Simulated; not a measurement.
```xyz
32
Lattice="20.0000 0.0000 0.0000 0.0000 19.0000 0.0000 0.0000 0.0000 11.5484" Properties=species:S:1:pos:R:3 pbc="T T T"
In     7.1246     9.5000     3.6950
Sb     7.4087     9.5000     6.6183
In     8.6008     7.1016     7.5690
Sb     8.7519     7.3632    10.4887
In     8.6008    11.8984     7.5690
Sb     8.7519    11.6368    10.4887
In     9.9854     9.5000     0.4676
Sb     9.9860     9.5000     3.2476
In    11.4169     7.0222     3.6952
Sb    11.2742     7.2683     6.6185
In    11.4169    11.9778     3.6952
Sb    11.2742    11.7317     6.6185
In    12.7552     9.5000     7.5691
Sb    12.4528     9.5000    10.4887
H      6.4771    11.0548     3.2791
H      6.4771     7.9452     3.2791
H      5.8640     9.5000     7.3668
H      7.7446     5.6177     7.2781
H      7.1839     7.1745    11.1483
H      9.3728     5.9110    11.1482
H      7.7446    13.3823     7.2781
H      9.3728    13.0890    11.1482
H      7.1839    11.8255    11.1483
H     13.0873     7.2385     3.2797
H     10.3948     5.6836     3.2790
H     12.0466     5.9306     7.3669
H     10.3948    13.3164     3.2790
H     13.0873    11.7615     3.2797
H     12.0466    13.0694     7.3669
H     14.4685     9.5000     7.2782
H     13.4002    10.7636    11.1481
H     13.4002     8.2364    11.1481
```

Levels: PBE (plane waves to 420 eV, PAW); the program with PBE with spin-orbit coupling; r2SCAN (plane waves to 500 eV, PAW). Unmarked values and the geometry are of the first. Mesh 1×1×4. No spin polarisation. Periodic along z alone, with about 11 Å of vacuum beside it. A model structure. It keeps the symmetry and period of its start, so it need not be a minimum against all distortions. Values not marked SOC lack spin–orbit coupling. Buckling under compression is shut out by symmetry and the short period.

Problem. Say what this body is, and give its properties.

Solution. H-capped InSb nanowire along [111], 14 atoms a period besides the caps. An idealised model, cut from the bulk lattice.
| Property | Value |
|---|---|
| largest distance between nuclei across the axis | 8.60 Å |
| energy over the bulk InSb and H2 molecule | +647 meV per atom other than the caps |
| PBE gap | 2.44 eV, nearly direct, from Γ to k = 0.198 × 2π/c |
| electron mass along the axis (PBE) | 5.2 mₑ |
| hole mass along the axis (PBE) | 0.35 mₑ |
| valence and conduction edges under the vacuum level (PBE) | 5.68 and 3.24 eV |
| PBE+SOC gap at this geometry | 2.38 eV |
| r2SCAN gap at this geometry | 2.75 eV |
| axial stiffness dF/dε | 8.4 nN |
